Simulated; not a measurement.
Take ZrO2 (space group P4_2/nmc, No. 137; a = 3.6210 Å, c = 5.2829 Å) as the base.

All numbers come from PBE (PAW; 420 eV plane waves; no spin-orbit coupling). Band edges are located on a Γ-centred 9×9×6 k-mesh, so a position between high-symmetry points is approximate.

Base values:

| Quantity | Value |
|---|---|
| Gap character | indirect, k = (0.222, 0.222, 0) in the run's primitive reciprocal basis → Γ |
| Band gap | 4.04 eV |

Perturbation: the cell is scaled by 0.9847 in all directions, atoms relaxed at fixed cell.

Q: Estimate the effect on the gap character.

A: The gap character changes from indirect, k = (0.222, 0.222, 0) in the run's primitive reciprocal basis → Γ to indirect, Z → Γ.

Q: What happens to the band gap?

A: The band gap increases by 0.09 eV, from 4.04 eV to 4.13 eV.

The base cell is relaxed; the scaled cell carries an imposed strain. Whether these cells are dynamically stable was not tested. This is not the structure that ZrO2 has at room temperature and ambient pressure.
